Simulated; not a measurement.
**SnTe, response to strain**

Start from SnTe in the rock salt structure (space group Fm-3m, No. 225).

```yaml
crystal:
  lattice:
    - [0.00000, 3.20458, 3.20458]
    - [3.20458, 0.00000, 3.20458]
    - [3.20458, 3.20458, 0.00000]
  atoms:
    - { symbol: Te, position: [0.00000, 0.00000, 0.00000] }
    - { symbol: Sn, position: [0.50000, 0.50000, 0.50000] }
```

Cartesian axes are those of the cell as printed.

Strains are applied to the cell and any free atomic positions relax; under biaxial strain the out-of-plane vector relaxes too.

Levels (PAW): PBE (420 eV, without spin-orbit coupling); r2SCAN (500 eV, without spin-orbit coupling).

The base cell above is that of PBE; each level relaxes its own structures.

Notes on the quantities. pressure: mean of the normal stresses, compression positive.

```tsv
case	pressure, PBE	pressure, r2SCAN
biaxial strain +3.11 %, plane normal [001], relaxed out of plane	-1.98 GPa	-2.18 GPa
biaxial strain −4.05 %, plane normal [110], relaxed out of plane	2.7 GPa	2.9 GPa
biaxial strain +0.19 %, plane normal [110], relaxed out of plane	-0.1 GPa	-0.1 GPa
uniaxial strain ε_zz = −4.03 %	2.07 GPa	2.22 GPa
tensor shear ε_xz = +0.39 %	0.0 GPa	0.0 GPa
```

The two levels differ by at most about 0.2 GPa. They put the cases in the same order.

A biaxial case was relaxed in a doubled cell and then solved in the primitive one. Whether these cells are dynamically stable was not tested. All final runs are without spin polarisation.
